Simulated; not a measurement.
Band offsets of ZnS less GaP at a (10-10) junction, both in the wurtzite type (GaP and ZnS held in this type, which need not be the stable form) on the lattice of GaP, plain interfaces, from a 4/4 superlattice relaxed at PBE. Every level ran on that geometry; hybrids on coarser meshes.

Values marked by level come from PBE (plane waves to 420 eV, PAW); HSE06 (plane waves to 420 eV, PAW); HSE06 with spin-orbit coupling (plane waves to 420 eV, PAW). Geometries and values that name no level are of the first. Values not marked SOC have no spin–orbit coupling; PBE gaps are too small against experiment. Its k-point mesh 6×4×1, Fermi–Dirac width 0.01 eV. HSE06 ran on meshes of its own (5×3×3, 4×3×1, 4×3×3); its edges and gaps are taken over the mesh and over extra points off it, mostly where PBE has its edges.

```csv
level,valence offset (eV),conduction offset (eV),alignment
PBE,-0.84,–,–
"HSE06 edges, PBE line-up",?,?,?
HSE06,?,?,–
HSE06+SOC,?,?,–
```

**Question.** Complete the blanks.

**Answer.** 
- HSE06 edges, PBE line-up, valence offset (eV): -1.14
- HSE06 edges, PBE line-up, conduction offset (eV): -0.08
- HSE06 edges, PBE line-up, alignment: type II
- HSE06, valence offset (eV): -1.13
- HSE06, conduction offset (eV): -0.06
- HSE06+SOC, valence offset (eV): -1.14
- HSE06+SOC, conduction offset (eV): -0.07

Against the last row, PBE's valence offset differs by +0.30 eV (PBE less that row).
